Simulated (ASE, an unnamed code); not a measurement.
A thermal frame of ZrB2 (AlB2 type), cell Zr36B72, with the crystal as the starting point [in the CHGNet run: it stayed crystalline; mean temperature 298 K (target 300 K); density 5.98 g/cm³], from MD with the machine-learned potential CHGNet 0.3.0 in ASE at 300 K. These are PBE (plane waves, PAW; the unnamed code) values and carry that method's errors.

- plane-wave cutoff = 420 eV
- k-points = one point, (1/4, 1/4, 1/4)
- Fermi-Dirac width = 0.086 eV
- spin = not polarised; no spin-orbit coupling

A check of the k-sampling: on the last frame of the same run a denser mesh moved the PBE forces by 0.057 eV/Å rms, the static pressure by 0.01 GPa and the free energy by 1 meV/atom. CHGNet's forces on these frames are only 0.53 times the DFT ones, so the atoms are displaced more than DFT's own dynamics would at this temperature.

```xyz
108
Lattice="9.5760 0.0000 0.0000 0.0000 11.0625 0.0000 0.0000 0.0000 10.6478" Properties=species:S:1:pos:R:3 pbc="T T T"
Zr    -0.0709    -0.0119    -0.0155
B      1.4475     1.0237     1.7592
B     -0.2635     1.8333     1.7045
Zr     1.5132     2.7598     0.0363
B     -0.1644     3.7217     1.8965
B      1.5945     4.5281     1.7773
Zr    -0.0602     0.0456     3.6348
B      1.4961     0.9427     5.3995
B     -0.2409     1.9697     5.3880
Zr     1.5035     2.7886     3.5429
B      0.0117     3.7098     5.2974
B      1.5091     4.6122     5.2399
Zr    -0.0998     0.0658     7.0110
B      1.5280     0.9845     8.7734
B     -0.1260     1.7374     8.8123
Zr     1.5453     2.8540     7.0273
B     -0.0815     3.6536     8.8589
B      1.4417     4.5240     8.8537
Zr    -0.0680     5.5724    -0.0674
B      1.4260     6.5214     1.8445
B     -0.0490     7.5009     1.7823
Zr     1.4735     8.1531    -0.0594
B      0.0066     9.3230     1.7048
B      1.5254    10.2417     1.7794
Zr    -0.0197     5.5447     3.5411
B      1.4923     6.5323     5.2518
B     -0.1219     7.4178     5.1889
Zr     1.4082     8.4150     3.5883
B     -0.2002     9.2693     5.3610
B      1.5422    10.1968     5.4185
Zr    -0.0274     5.5046     6.9175
B      1.5986     6.4231     8.8293
B     -0.1727     7.2767     8.7925
Zr     1.4170     8.3636     7.1270
B     -0.1235     9.2082     8.8536
B      1.5043    10.1047     8.8581
Zr     3.0447    -0.0378    -0.0308
B      4.6206     1.0100     1.7427
B      3.0369     1.8287     1.6600
Zr     4.7273     2.7552    -0.0195
B      3.1447     3.7545     1.6325
B      4.6960     4.5638     1.7240
Zr     2.9997     0.1133     3.5254
B      4.7461     1.0834     5.1992
B      3.0552     1.9128     5.2300
Zr     4.7376     2.8116     3.4853
B      3.0775     3.7882     5.2279
B      4.6923     4.7117     5.1005
Zr     3.1661     0.0584     7.0252
B      4.7367     0.8842     8.7127
B      3.1871     1.9179     8.8193
Zr     4.7843     2.8162     6.9869
B      3.0689     3.7633     8.8913
B      4.7722     4.6291     8.9305
Zr     3.0676     5.4675    -0.0843
B      4.7169     6.4451     1.7356
B      3.0834     7.4197     1.8302
Zr     4.6953     8.2230    -0.0837
B      3.1154     9.2201     1.8402
B      4.6884    10.1767     1.6574
Zr     3.1071     5.6051     3.5180
B      4.6773     6.5509     5.2699
B      3.0760     7.4339     5.2542
Zr     4.7365     8.4804     3.3833
B      3.0885     9.1873     5.3787
B      4.6297    10.1488     5.1775
Zr     3.1132     5.5301     7.1189
B      4.7966     6.4244     8.8556
B      3.0813     7.3429     8.8044
Zr     4.6960     8.2984     7.0301
B      3.0405     9.2633     8.8633
B      4.7693    10.1395     8.7646
Zr     6.2377     0.0199    -0.0519
B      7.9688     0.8984     1.6693
B      6.3319     1.8272     1.7812
Zr     7.9241     2.6923    -0.0617
B      6.4020     3.6784     1.7138
B      7.9348     4.6056     1.8665
Zr     6.1611     0.0340     3.3537
B      7.9174     1.0519     5.2628
B      6.3079     1.8683     5.2664
Zr     7.9146     2.8555     3.6329
B      6.3031     3.7420     5.2498
B      7.9493     4.6064     5.3347
Zr     6.2653    -0.0061     6.8883
B      7.8621     0.9340     8.7678
B      6.2447     1.8579     8.7795
Zr     7.8759     2.8752     7.1056
B      6.2728     3.7140     8.9809
B      7.8279     4.5862     8.9000
Zr     6.3232     5.5722     0.0966
B      7.9372     6.4450     1.8083
B      6.3015     7.3751     1.7601
Zr     7.8792     8.2383    -0.0908
B      6.3059     9.3051     1.5354
B      7.8516    10.1451     1.6197
Zr     6.2979     5.7088     3.5359
B      7.8990     6.5105     5.2209
B      6.3235     7.3392     5.4195
Zr     7.9031     8.4140     3.3144
B      6.2794     9.2583     5.2016
B      7.8122    10.2095     5.3033
Zr     6.3177     5.5849     7.0114
B      7.8576     6.4615     8.9478
B      6.3197     7.3871     8.8099
Zr     7.8455     8.3110     7.0983
B      6.2950     9.2867     8.7959
B      7.9036    10.0931     8.8005
```

Question: Give the forces on all atoms (eV/Å), the static pressure (no kinetic part).

Answer: 
```
atom               Fx Fy Fz
-----  --------------------
Zr1     -0.162 0.141 -1.173
B2     -0.020 -0.995 -0.075
B3        3.118 0.974 0.999
Zr4     -0.718 0.165 -1.303
B5      1.295 -0.841 -1.476
B6      -1.512 1.498 -0.118
Zr7     -1.069 0.330 -1.387
B8       0.138 0.536 -0.896
B9      2.747 -0.824 -0.572
Zr10   -0.132 -0.133 -0.758
B11     -1.678 0.216 -0.085
B12       0.782 0.846 0.339
Zr13    -0.356 -0.629 1.038
B14     -0.131 -0.689 0.570
B15       0.754 1.585 0.248
Zr16    -0.110 -1.190 0.670
B17     -0.571 0.134 -0.160
B18      0.998 1.141 -0.176
Zr19    -0.295 -1.324 1.187
B20     1.375 -0.413 -0.811
B21    -0.340 -1.301 -0.518
Zr22      0.690 2.526 0.298
B23     -1.363 -0.725 0.234
B24    -0.192 -0.729 -0.233
Zr25    -1.158 0.644 -0.186
B26      0.192 -0.253 0.349
B27      -0.060 0.277 0.990
Zr28    1.664 -0.708 -0.637
B29     0.646 -0.129 -0.666
B30    -0.639 -0.283 -0.928
Zr31     -0.999 1.299 2.551
B32    -2.011 -0.293 -0.126
B33       1.291 1.052 0.174
Zr34    1.204 -1.208 -1.052
B35     0.133 -0.045 -0.137
B36     -0.227 0.750 -0.141
Zr37     0.745 0.619 -0.507
B38     0.370 -0.937 -0.476
B39       0.810 0.874 0.833
Zr40    -0.407 0.272 -0.296
B41     -0.374 -1.157 1.319
B42       0.737 1.033 0.156
Zr43    1.441 -1.040 -0.035
B44     -1.217 -1.504 0.331
B45       0.988 0.161 0.641
Zr46    -0.656 0.297 -0.157
B47      0.611 -0.582 0.272
B48      0.271 -0.476 1.866
Zr49    -0.953 -0.126 0.419
B50      -0.317 0.978 0.918
B51    -0.871 -0.708 -0.082
Zr52     -1.482 0.158 0.728
B53     0.800 -1.441 -0.652
B54     -0.732 0.180 -0.756
Zr55      0.781 1.431 1.123
B56      -0.645 0.386 0.150
B57     0.016 -0.337 -0.835
Zr58     -0.440 1.476 0.518
B59     -0.699 0.793 -1.315
B60     -0.458 0.013 -0.071
Zr61   -0.083 -0.065 -0.596
B62     0.130 -0.517 -0.087
B63      0.186 -0.193 0.368
Zr64    -0.760 -2.537 1.703
B65     -0.330 1.211 -0.853
B66       0.812 0.375 0.692
Zr67     0.312 0.367 -1.320
B68     -0.921 0.298 -0.172
B69       0.718 0.482 0.229
Zr70     -0.163 0.231 0.469
B71     0.878 -0.868 -0.437
B72      -1.137 0.168 0.296
Zr73     0.816 0.118 -0.827
B74     -2.551 -0.461 0.658
B75     -0.087 0.766 -0.806
Zr76     -0.620 1.429 0.044
B77      -1.178 0.064 0.690
B78     -0.376 0.768 -0.895
Zr79      2.339 0.082 1.941
B80     -1.519 -1.230 0.306
B81      0.147 0.721 -0.304
Zr82   -0.574 -1.034 -1.697
B83       0.012 0.264 0.195
B84     -0.482 0.891 -0.743
Zr85      0.153 0.878 2.053
B86     -0.050 -0.478 0.346
B87      0.866 -0.190 0.301
Zr88   -0.034 -1.224 -0.224
B89     0.279 -0.395 -1.318
B90      0.947 0.564 -0.083
Zr91   -0.047 -0.891 -1.465
B92     -0.190 0.653 -0.579
B93      0.034 0.520 -0.570
Zr94      0.418 1.333 0.823
B95     -0.578 -0.875 1.406
B96       1.041 0.653 0.496
Zr97    0.265 -2.314 -0.457
B98      0.110 -0.209 0.595
B99     -0.342 1.494 -1.866
Zr100   -0.428 -0.525 2.729
B101    -0.116 -0.040 0.230
B102    0.946 -0.328 -0.718
Zr103   -0.343 -0.799 0.882
B104   -0.031 -0.803 -1.407
B105    -0.440 -0.156 0.469
Zr106   0.666 -0.071 -0.763
B107    0.070 -0.986 -0.014
B108     -0.366 1.093 0.151
```
* **static pressure (no kinetic part)**: -1.18 GPa
